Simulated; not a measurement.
Consider a periodic stack without vacuum, zinc-blende BP (1 1 1) on wurtzite AlN (0 0 1) (film strained to the substrate, started from cuts of the bulks and a machine-learned relaxation): substrate slab Al6N6, film B5P5, surface cells [[0, 1], [-1, 0]] and [[1, -1], [1, 0]], film strained by -2.7 and -2.7 %, outermost planes N/Al and B/P as cut, which need not be the usual terminations and can put a slab off its formula. Its start:

```
CELL_PARAMETERS angstrom
      3.13025     0.00000     0.05329
      1.56513     2.71088     0.11883
      2.30062     1.85326    28.72606
ATOMIC_POSITIONS crystal
  Al 0.29897 0.49824 0.05418
  Al 0.59521 0.74701 0.14235
  N  0.27037 0.43618 0.12046
  N  0.63929 0.85173 0.03506
  Al 0.22667 0.32588 0.22964
  Al 0.52647 0.56935 0.31644
  N  0.20103 0.25700 0.29628
  N  0.56790 0.68131 0.20846
  Al 0.16286 0.13625 0.40344
  Al 0.46702 0.35924 0.49251
  N  0.14265 0.04990 0.47069
  N  0.50326 0.49102 0.38354
  B  0.47084 0.11454 0.57081
  B  0.10145 0.66957 0.66303
  B  0.73578 0.20907 0.75732
  B  0.36500 0.75354 0.85176
  B  0.00190 0.29699 0.94659
  P  0.12980 0.75535 0.59354
  P  0.75948 0.30752 0.68800
  P  0.39338 0.84630 0.78270
  P  0.02276 0.39082 0.87705
  P  0.66041 0.93980 0.96909
```

The start was prepared with a machine-learned potential, and the result is one local minimum, with the in-plane cell held and forces under 0.04 eV/Å; the film can end far from its bulk form.

These are PBE (plane waves to 420 eV, PAW) values and carry that method's errors. Scalar-relativistic, without spin–orbit coupling; the runs are not spin-polarised; PBE gaps are too small against experiment. Its k-point mesh 8×8×1, Fermi–Dirac width 0.05 eV.

Problem. Predict the relaxed interface.

Solution. 
| Item | Result |
|---|---|
| period | 28.41 Å |
| gaps between the outermost planes at the two interfaces | 2.18 and 1.80 Å |
| N–P contacts across the interfaces within 1.22 times the sum of covalent radii | 1, mean 1.80 Å |
| Al–B contacts across the interfaces within 1.22 times the sum of covalent radii | 1, mean 2.18 Å |
| two interfaces | unlike: Al faces B at one, N faces P at the other |
